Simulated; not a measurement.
The reference is Sb$_{2}$Te$_{3}$ in the Bi2Te3 type structure (space group R-3m, No. 166; a = 4.286 Å, c = 30.930 Å (hexagonal axes)).

The other end (x = 1) is Bi₂Te₃ (space group R-3m, No. 166): 35.00 Å³/atom, gap 0.68 eV.

Computed with r2SCAN+rVV10, scalar-relativistic without spin-orbit coupling.

Bi replaces a fraction x of Sb; each row is one arrangement (x, atoms in the cell, starting space group or random), fully relaxed.

One change was made to it. Results:

| quantity | base | after |
|---|---|---|
| band gap | 0.27 eV | 0.47 eV |
| shortest interatomic distance | 3.001 Å | 2.923 Å |
| gap character (in this cell's own zone, which can be folded) | direct at Γ | direct at Γ |

Question: Which change produced these results?
(A) x(Bi) = 0.75, 10 atoms, Cm
(B) x(Bi) = 0.25, 10 atoms, Pm
(C) x(Bi) = 0.5, 10 atoms, P2_1/m

Answer: C, x(Bi) = 0.5, 10 atoms, P2_1/m. For comparison, the band gap in the other runs: x(Bi) = 0.25, 10 atoms, Pm gives 0.37 eV; x(Bi) = 0.75, 10 atoms, Cm gives 0.56 eV.

Each cell is one ordered arrangement of few atoms, which overstates ordering effects compared with a random alloy. Spin-orbit coupling, missing from the scalar runs, can matter with Bi, Sb and Te. Whether these cells are dynamically stable was not tested. The zero or small gap of Sb2Te3 can change with the level of theory. Labels are those of the standard path for the cell's own space group.
